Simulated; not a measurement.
**A computed series for Al2Cu: response to strain**

Start from Al₂Cu (space group I4/mcm, No. 140; a = 6.060 Å, c = 4.875 Å). Axes: x, y, z lie along a, b, c of the conventional cell.

Strains are applied to the cell and any free atomic positions relax; under biaxial strain the out-of-plane vector relaxes too; under stress the whole cell relaxes.

Calculations: PBE (PAW, no spin-orbit coupling).

Candidates:
(a) strain tensor (xx, yy, zz, yz, xz, xy) = (+1.19, +1.96, +1.00, +1.60, +1.72, +0.99) %
(b) uniaxial stress, 1 GPa tension along x
(c) biaxial strain +0.96 %, plane normal [001], relaxed out of plane
(d) isotropic strain −3.49 %

Notes on the quantities. energy relative to the base: free energy F.

### Question
Order them by energy relative to the base, highest first.

### Answer
(d) isotropic strain −3.49 % (+58 meV/atom), (a) strain tensor (xx, yy, zz, yz, xz, xy) = (+1.19, +1.96, +1.00, +1.60, +1.72, +0.99) % (+11 meV/atom), (c) biaxial strain +0.96 %, plane normal [001], relaxed out of plane (+1.7 meV/atom), (b) uniaxial stress, 1 GPa tension along x (+0.4 meV/atom)

A biaxial case was relaxed in a doubled cell and then solved in the primitive one. Without a gap, meshes like the base's 12×12×12 leave anisotropic stresses uncertain by several tenths of a GPa, and small strain energies with them. Beyond what the load breaks, stability against distortions was not tested. The final runs are not spin-polarised.
